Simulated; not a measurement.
ScAl3: biaxial strain +0.89 %, plane normal [001], relaxed out of plane

Take ScAl$_{3}$ in the Cu3Au type structure (space group Pm-3m, No. 221; a = 4.106 Å) as the base. Axes: x, y, z lie along the cube axes.

One thing is altered: biaxial strain +0.89 %, plane normal [001], relaxed out of plane (Cartesian); in-plane vectors clamped, the third vector and the atoms free.

All numbers come from PBE, without spin-orbit coupling. Settings: 11×11×11 k-points, 0.05 eV Fermi–Dirac smearing.

```csv
quantity,base,changed,shift
volume per atom,17.30 Å³,17.55 Å³,+0.245 Å³
space group,Pm-3m (No. 221),P4/mmm (No. 123),–
energy relative to the base (free energy F),0 meV/atom,+1.8 meV/atom,+1.8 meV/atom
"pressure (mean of the normal stresses, compression positive)",0.0 GPa,-1.2 GPa,-1.2 GPa
band gap,zero,zero,–
out-of-plane strain (rough),–,-0.37 %,–
```

Final structure (turned so that z lies along the plane normal):

```
ScAl3
1.0
    4.14242     0.00000     0.00000
    0.00000     4.14242     0.00000
    0.00000     0.00000     4.09076
Al Sc
3 1
Cartesian
  0.00000   2.07121   2.04538
  2.07121   2.07121   0.00000
  2.07121   0.00000   2.04538
  0.00000   0.00000   0.00000
```

Without a gap, meshes like the base's 11×11×11 leave anisotropic stresses uncertain by several tenths of a GPa, and small strain energies with them. Stability against distortions was not tested. The final runs are not spin-polarised.
